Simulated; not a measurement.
# HfS2: response to strain

Base system: HfS2 in the CdI2 type structure (space group P-3m1, No. 164; a = 3.606 Å, c = 5.768 Å; layered, stacked along the Cartesian z axis). Axes: x lies along a and z along c of the hexagonal cell.

Strains are applied to the cell and any free atomic positions relax.

All numbers come from PBE-D3(BJ)/PAW, no SOC.

Candidates:
(a) uniaxial strain ε_xx = +0.50 %
(b) uniaxial strain ε_xx = −1.50 %
(c) uniaxial strain ε_xx = −3.00 %
(d) uniaxial strain ε_xx = −2.50 %
(e) uniaxial strain ε_xx = +3.00 %

For the base:

| Property | Result |
|---|---|
| Band gap | 0.85 eV |

### Question
Order them by band gap, lowest first.

### Answer
(c) uniaxial strain ε_xx = −3.00 % (0.63 eV), (d) uniaxial strain ε_xx = −2.50 % (0.69 eV), (b) uniaxial strain ε_xx = −1.50 % (0.76 eV), (a) uniaxial strain ε_xx = +0.50 % (0.86 eV), (e) uniaxial strain ε_xx = +3.00 % (0.94 eV)

With Hf present, leaving out spin-orbit coupling can change the band edges. Gaps are Kohn–Sham eigenvalue differences; semilocal functionals usually give less than the measured gap. Whether these cells are dynamically stable was not tested.
